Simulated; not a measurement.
The parent structure is CsPbCl3 in the cubic perovskite structure (space group Pm-3m, No. 221).

```yaml
crystal:
  lattice:
    - [5.61875, 0.00000, 0.00000]
    - [0.00000, 5.61875, 0.00000]
    - [0.00000, 0.00000, 5.61875]
  atoms:
    - { symbol: Cs, position: [0.00000, 0.00000, 0.00000] }
    - { symbol: Pb, position: [0.50000, 0.50000, 0.50000] }
    - { symbol: Cl, position: [0.50000, 0.00000, 0.50000] }
    - { symbol: Cl, position: [0.00000, 0.50000, 0.50000] }
    - { symbol: Cl, position: [0.50000, 0.50000, 0.00000] }
```

Cartesian axes are those of the cell as printed.

Method: PBEsol (plane waves to 420 eV, PAW, spin-orbit coupling left out).

The change: uniaxial strain ε_zz = −2.40 %, all other strain components held at zero; the atoms relax in the strained cell.

Problem. Predict the stress tensor and what it implies for the stiffness.

Solution. Stress of the strained cell less that of the base (GPa, compression positive):
```
   0.20    0.00    0.00
   0.00    0.20    0.00
   0.00    0.00    1.64
```

Then −Δσ_ii/ε with ε = -0.0240 gives secant stiffness values (nonlinear terms included at this strain): C33 ≈ 68 GPa.

As a check, the harmonic strain energy −½ V₀ Δσ:ε is 4.3 meV/atom; the computed energy rise is 4.1 meV/atom.

Whether these cells are dynamically stable was not tested. Many cubic perovskites are stable only at high temperature; tilts and polar distortions were not tested. This is not the structure that CsPbCl3 has at room temperature and ambient pressure.

The program is a code for electronic structure.
